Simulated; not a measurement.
Electronic density of states of amorphous Si$_{30}$N$_{41}$La, density 3.14 g/cm³, on a 2×2×2 Γ-centred mesh with a Gaussian width of 0.1 eV; energies count from the Fermi level, whose place inside the gap is arbitrary. Cell and mesh are small, so fine structure isn't converged. Computed with PBE, scalar-relativistic without spin-orbit coupling (plane waves to 420 eV, PAW). Sampling: a 2×2×2 Γ-centred mesh; Fermi-Dirac width 0.02 eV; no spin polarisation. At PBE the levels at the filled edge of the gap are localised (band-tail or defect states), and the nearest spread-out levels lie 2.5 eV apart at the zone centre.

Preparation: random packing, a CHGNet melt and quench, and a DFT relaxation. N atoms were pushed apart under 1.9 Å during the dynamics, to hinder bonds among them. The hot cell started wider than the set density and was brought back towards it in steps. It is the lowest in DFT energy of 2 quenches. It is a model cell: composition and starting density were chosen by hand, and all elements were melted together. No dispersion term was used. Its density started from a set value of 3.14 and ended at 3.14 g/cm³. Cooling (nominally 300 K/ps over its main leg) ran many orders faster than in experiment, which tends to leave more defects and strain. A cell of this size samples the disorder only roughly. The volume was free in the relaxation, at fixed shape. Stress components on the final sampling reach 5.8 GPa.

```
E - EF (eV)  states/(eV atom)
-----------  ----------------
-12.00                   0.00
-11.90                   0.00
-11.80                   0.00
-11.70                   0.00
-11.60                   0.00
-11.50                   0.00
-11.40                   0.00
-11.30                   0.00
-11.20                   0.00
-11.10                   0.00
-11.00                   0.01
-10.90                   0.05
-10.80                   0.12
-10.70                   0.16
-10.60                   0.18
-10.50                   0.22
-10.40                   0.24
-10.30                   0.23
-10.20                   0.20
-10.10                   0.21
-10.00                   0.22
-9.90                    0.22
-9.80                    0.23
-9.70                    0.23
-9.60                    0.27
-9.50                    0.25
-9.40                    0.21
-9.30                    0.20
-9.20                    0.24
-9.10                    0.29
-9.00                    0.27
-8.90                    0.27
-8.80                    0.27
-8.70                    0.18
-8.60                    0.17
-8.50                    0.24
-8.40                    0.24
-8.30                    0.21
-8.20                    0.25
-8.10                    0.31
-8.00                    0.31
-7.90                    0.27
-7.80                    0.27
-7.70                    0.28
-7.60                    0.30
-7.50                    0.33
-7.40                    0.32
-7.30                    0.31
-7.20                    0.34
-7.10                    0.39
-7.00                    0.38
-6.90                    0.33
-6.80                    0.35
-6.70                    0.38
-6.60                    0.43
-6.50                    0.47
-6.40                    0.41
-6.30                    0.37
-6.20                    0.43
-6.10                    0.41
-6.00                    0.43
-5.90                    0.43
-5.80                    0.41
-5.70                    0.45
-5.60                    0.51
-5.50                    0.53
-5.40                    0.48
-5.30                    0.46
-5.20                    0.48
-5.10                    0.47
-5.00                    0.43
-4.90                    0.43
-4.80                    0.48
-4.70                    0.46
-4.60                    0.44
-4.50                    0.45
-4.40                    0.46
-4.30                    0.45
-4.20                    0.41
-4.10                    0.42
-4.00                    0.44
-3.90                    0.37
-3.80                    0.37
-3.70                    0.42
-3.60                    0.45
-3.50                    0.46
-3.40                    0.45
-3.30                    0.42
-3.20                    0.42
-3.10                    0.46
-3.00                    0.46
-2.90                    0.44
-2.80                    0.46
-2.70                    0.49
-2.60                    0.45
-2.50                    0.45
-2.40                    0.47
-2.30                    0.41
-2.20                    0.33
-2.10                    0.35
-2.00                    0.39
-1.90                    0.34
-1.80                    0.30
-1.70                    0.30
-1.60                    0.32
-1.50                    0.36
-1.40                    0.30
-1.30                    0.27
-1.20                    0.24
-1.10                    0.16
-1.00                    0.06
-0.90                    0.01
-0.80                    0.00
-0.70                    0.00
-0.60                    0.00
-0.50                    0.00
-0.40                    0.00
-0.30                    0.00
-0.20                    0.00
-0.10                    0.00
0.00                     0.00
0.10                     0.00
0.20                     0.00
0.30                     0.00
0.40                     0.00
0.50                     0.00
0.60                     0.00
0.70                     0.00
0.80                     0.00
0.90                     0.01
1.00                     0.04
1.10                     0.10
1.20                     0.11
1.30                     0.13
1.40                     0.32
1.50                     0.53
1.60                     0.63
1.70                     0.38
1.80                     0.20
1.90                     0.11
2.00                     0.12
2.10                     0.18
2.20                     0.16
2.30                     0.15
2.40                     0.22
2.50                     0.30
2.60                     0.32
2.70                     0.29
2.80                     0.24
2.90                     0.22
3.00                     0.26
3.10                     0.26
3.20                     0.25
3.30                     0.26
3.40                     0.25
3.50                     0.25
3.60                     0.28
3.70                     0.29
3.80                     0.35
```

The level gap on this mesh is 2.05 eV; the broadening fills part of it in the curve.
